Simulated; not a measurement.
**A computed series for ZnS: thickness series**

Consider ZnS in the wurtzite structure (space group P6_3mc, No. 186).

```
ZnS
1.0
    3.84514     0.00000     0.00000
   -1.92257     3.32999     0.00000
    0.00000     0.00000     6.30573
Zn S
2 2
Direct
  0.66667   0.33333   0.99985
  0.33333   0.66667   0.49985
  0.66667   0.33333   0.62535
  0.33333   0.66667   0.12535
```

Cartesian axes are those of the cell as printed.

Free-standing slabs (4 atom(s) a layer) normal to the y axis with 15 Å of vacuum; in-plane cell held at bulk.

Levels (PAW, earlier PAW set): PBE (420 eV, no SOC); PBEsol (420 eV, no spin-orbit coupling).

The base cell above is that of PBE; each level relaxes its own structures.

```csv
case,"shift of the gap caused by the change, PBE","shift of the gap caused by the change, PBEsol"
1 layer,+0.65 eV,+0.62 eV
2 layers,+0.27 eV,+0.21 eV
3 layers,+0.16 eV,(withheld)
4 layers,+0.10 eV,(withheld)
```

Some entries are withheld; estimate them.


- 3 layers, shift of the gap caused by the change, PBEsol: +0.12 eV
- 4 layers, shift of the gap caused by the change, PBEsol: +0.08 eV

PBE lies above PBEsol in every row, by 0.03 eV to 0.06 eV. They put the cases in the same order.

No phonon test of stability was made.
